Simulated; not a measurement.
**(Si,Ti)O2: Ti₃O₁₆Si₅**

A 48-atom cell of (Si,Ti)O2 started in the polar orthorhombic (Pca2_1) structure, site fractions Si 0.625, Ti 0.375, short-range order 0.00 in the first shell of the mixed sites (0 is random, a negative value favours unlike neighbours), space group P1 at the end.

Method: PBE (plane waves to 420 eV, PAW). Spin–orbit coupling is left out; the runs are not spin-polarised; PBE gaps are too small against experiment. Its k-point mesh 4×2×2, Fermi–Dirac width 0.01 eV.

The volume per atom comes out as 8.82 Å³, the O–Si bonds comes out as 1.825 Å on average, from 1.726 to 1.936 (60) and the O–Ti bonds is 1.955 Å on average, from 1.848 to 2.100 (36). The check of the structure type is not passed: over a tenth of the atoms count other neighbours than the ideal type within 1.2 times their shortest bond (scaled by covalent radii), so no mixing enthalpy is given and the PBE gap over the mesh and listed points off it comes out as 2.35 eV.

```
CELL_PARAMETERS angstrom
      5.23448     0.01155     0.00210
      0.02296     8.62264    -0.05909
      0.00246    -0.05947     9.38543
ATOMIC_POSITIONS crystal
  Si 0.59135 0.38236 0.15259
  Si 0.59749 0.36257 0.64081
  Ti 0.56626 0.87922 0.15015
  Si 0.59754 0.88304 0.64787
  Ti 0.92178 0.37354 0.39865
  Si 0.89732 0.36821 0.89366
  Si 0.90948 0.87242 0.39831
  Ti 0.92929 0.88095 0.90054
  Si 0.41164 0.11843 0.40410
  Si 0.40773 0.13735 0.88634
  Si 0.40977 0.62698 0.40049
  Ti 0.42142 0.61694 0.89767
  Ti 0.09446 0.13377 0.14696
  Si 0.10046 0.12180 0.64448
  Si 0.09246 0.62114 0.15312
  Ti 0.08680 0.62518 0.64933
  O  0.85669 0.48957 0.06247
  O  0.84408 0.48106 0.56698
  O  0.86048 0.99677 0.06433
  O  0.87770 0.98461 0.56331
  O  0.61898 0.49550 0.31210
  O  0.63665 0.47314 0.80310
  O  0.64810 0.99558 0.32568
  O  0.62278 0.99900 0.80675
  O  0.15157 0.00368 0.31741
  O  0.14302 0.02533 0.80273
  O  0.13079 0.51675 0.31023
  O  0.11336 0.50285 0.81776
  O  0.36977 0.02183 0.03957
  O  0.37464 0.00673 0.56415
  O  0.35773 0.49985 0.07564
  O  0.37386 0.50640 0.55462
  O  0.37896 0.24073 0.24279
  O  0.37089 0.24417 0.72576
  O  0.36516 0.72985 0.23980
  O  0.36867 0.75060 0.73291
  O  0.13397 0.24978 0.96867
  O  0.14051 0.22268 0.48698
  O  0.12953 0.73204 0.00147
  O  0.13730 0.74121 0.47465
  O  0.63017 0.26395 0.97772
  O  0.62067 0.25063 0.48572
  O  0.63706 0.75790 0.98515
  O  0.63359 0.76198 0.48304
  O  0.84367 0.26852 0.22336
  O  0.87174 0.25454 0.72601
  O  0.87956 0.76170 0.23831
  O  0.84307 0.76718 0.72776
```
